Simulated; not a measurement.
Consider AlP in the zinc blende structure (space group F-43m, No. 216; a = 5.470 Å). Axes: x, y, z lie along the cube axes.

Levels (PAW, earlier PAW set): PBEsol (420 eV, scalar-relativistic without spin-orbit coupling); r2SCAN (500 eV, without spin-orbit coupling).

Its gap is 1.45 eV with PBEsol and 1.92 eV with r2SCAN.

One thing is altered: tensile biaxial strain of 4.47 % in the plane normal to [110], as in epitaxy on a mismatched substrate; the out-of-plane cell vector and the atoms relax.

With PBEsol the gap becomes 1.15 eV.

Question: If the r2SCAN correction stayed the same, what would the r2SCAN gap be, and what does the r2SCAN run give?

Answer: A rigid correction of +0.47 eV gives 1.62 eV. The r2SCAN run gives 1.58 eV, so the correction itself changes by -0.04 eV.

A biaxial case was relaxed in a doubled cell and then solved in the primitive one. Single points use the geometry relaxed with PBEsol. No phonon test of stability was made.
